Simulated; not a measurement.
# Mg2Sn under a change: biaxial strain +1.00 %, plane normal [001], relaxed out of plane

Start from Mg$_{2}$Sn (space group Fm-3m, No. 225; a = 6.818 Å; relaxed with 0.1 eV smearing). Axes: x, y, z lie along the cube axes.

Perturbation: tensile biaxial strain of 1.00 % in the plane normal to [001], as in epitaxy on a mismatched substrate; the out-of-plane cell vector and the atoms relax.

Calculations: DFT with PBE, PAW potentials and a 420 eV plane-wave cutoff, scalar-relativistic without spin-orbit coupling. Settings: 15×15×15 k-points, 0.1 eV Fermi–Dirac smearing.

```csv
quantity,base,changed,shift
space group,Fm-3m (No. 225),I4/mmm (No. 139),–
shortest interatomic distance,2.952 Å,2.965 Å,+0.0125 Å
energy relative to the base (free energy F),0 meV/atom,+1.2 meV/atom,+1.2 meV/atom
"pressure (mean of the normal stresses, compression positive)",0.0 GPa,-0.5 GPa,-0.5 GPa
band gap,zero,zero,–
out-of-plane strain,–,-0.74 %,–
ratio −ε⊥/ε∥,–,0.74,–
```

Final structure (turned so that z lies along the plane normal):

```yaml
crystal:
  lattice:
    - [4.86897, 0.00000, 0.00000]
    - [0.00000, 4.86897, 0.00000]
    - [2.43448, -2.43448, 3.38348]
  atoms:
    - { symbol: Mg, position: [0.75000, 0.75000, 0.50000] }
    - { symbol: Mg, position: [0.25000, 0.25000, 0.50000] }
    - { symbol: Sn, position: [0.00000, 0.00000, 0.00000] }
```

Whether these cells are dynamically stable was not tested.
